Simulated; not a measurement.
Here is the system:

```xyz
6
Lattice="5.0984 0.0000 0.0000 0.0000 5.8630 0.0000 0.0000 0.0000 2.8575" Properties=species:S:1:pos:R:3 pbc="T T T"
P      1.7213     5.1113     1.4288
P      3.3771     0.7517     1.4288
P      4.2705     3.6831     0.0000
P      0.8279     2.1798     0.0000
Ru     2.5492     2.9315     1.4288
Ru     0.0000     0.0000     0.0000
```

A single point on RuP2 with a change (pressure 0.7 GPa), its geometry relaxed with PBEsol.

Method: PBEsol (PAW; 420 eV plane waves; noncollinear with spin-orbit coupling). Γ-centred 7×6×11 mesh, Fermi–Dirac width 0.05 eV.

**Question.** Predict the smallest direct gap, pressure and band gap.

**Answer.** The smallest direct gap is 1.06 eV, the pressure comes out as 0.72 GPa and the band gap is 0.45 eV.

Single points use the geometry relaxed with PBEsol. Load acts through the strain it causes; cell and atoms are relaxed under it. No phonon test of stability was made. The cell was made from RuP$_{2}$ (space group Pnnm, No. 58) by this change: pressure 0.7 GPa.
